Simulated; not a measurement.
Consider C in the diamond structure (space group Fd-3m, No. 227).

```
C
1.0
    0.00000     1.77690     1.77690
    1.77690     0.00000     1.77690
    1.77690     1.77690     0.00000
C
2
Direct
  0.00000   0.00000   0.00000
  0.25000   0.25000   0.25000
```

Cartesian axes are those of the cell as printed.

Computed with PBEsol, PAW, 420 eV (no SOC).

Now apply this change: uniaxial strain ε_zz = +2.00 %, all other strain components held at zero, atoms relaxed at fixed cell.

Q: Predict the stress tensor and what it implies for the stiffness.

A: Stress of the strained cell less that of the base (GPa, compression positive):
```
  -2.44    0.00    0.00
   0.00   -2.44    0.00
   0.00    0.00  -20.86
```

Then −Δσ_ii/ε with ε = 0.0200 gives secant stiffness values (nonlinear terms included at this strain): C33 ≈ 1040 GPa, C13 ≈ 122 GPa and C23 ≈ 122 GPa.

As a check, the harmonic strain energy −½ V₀ Δσ:ε is 7.3 meV/atom; the computed energy rise is 7.4 meV/atom.

No phonon test of stability was made.
